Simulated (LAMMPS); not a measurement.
Size series of Si (diamond structure), shape sphere, heated in steps. The energy above bulk is that of the particle as cut from the crystal, at 0 K before heating. These are not the lowest structures: all four rearrange to lower energy when heated, the smallest by far the most.

All values are model results, not measurements: classical MD, pair style tersoff, file Si.tersoff; code LAMMPS.

```csv
atoms,energy above bulk,surface mobile from
87,0.778 eV/atom,-
175,0.546 eV/atom,-
705,0.360 eV/atom,1012 K
1683,0.297 eV/atom,1012 K
```

Caution (87 and 175 atoms): no distinct melting step seen, although nearly all atoms are mobile by 1012 K; the dash does not mean that the surface stays fixed.

Caution (87 and 175 atoms): the potential energy dips on heating as the particle rearranges, so no melting point is read from it.
